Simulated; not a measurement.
The reference is HgTe in the zinc blende structure (space group F-43m, No. 216; a = 6.5098 Å).

Method: plane-wave PAW DFT at the PBEsol level (unnamed code 420 eV), scalar-relativistic without spin-orbit coupling.

Before the change:

Pressure: 0.0 GPa
Band gap: zero

It is then changed as follows: an isotropic linear strain of +0.63 %, atoms relaxed at fixed cell.

### Question
What happens to the energy relative to the base?

### Answer
The energy increases by 1.6 meV/atom.

### Question
What happens to the pressure?

### Answer
The pressure goes from zero to -0.8 GPa.

### Question
Predict the new band gap.

### Answer
The band gap is still zero.

The mesh was chosen for an insulator and is coarse for the gapless case. With Hg and Te present, leaving out spin-orbit coupling can change the band edges. Stability against distortions was not tested. All final runs are without spin polarisation. The zero gap is a property of zinc blende HgTe, a semimetal with inverted bands: the highest filled and lowest empty levels are degenerate at Γ by cubic symmetry, which an isotropic strain keeps.
